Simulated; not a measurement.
Take CsPbBr$_{3}$ in the cubic perovskite structure (space group Pm-3m, No. 221; a = 5.872 Å) as the base.

Levels (PAW): PBEsol (420 eV, no spin-orbit coupling); r2SCAN (500 eV, no spin-orbit coupling).

Its gap is 1.43 eV with PBEsol and 1.89 eV with r2SCAN.

It is then changed as follows: the cell is scaled by 0.9514 in all directions; the atoms relax in the strained cell.

With PBEsol the gap becomes 0.68 eV.

If the r2SCAN correction stayed the same, what would the r2SCAN gap be, and what does the r2SCAN run give?

A rigid correction of +0.46 eV gives 1.14 eV. The r2SCAN run gives 1.09 eV, so the correction itself changes by -0.05 eV.

Single points use the geometry relaxed with PBEsol. Spin-orbit coupling, missing from the scalar runs, can matter with Pb. Stability against distortions was not tested. Many cubic perovskites are stable only at high temperature; tilts and polar distortions were not tested. This is not the structure that CsPbBr3 has at room temperature and ambient pressure.
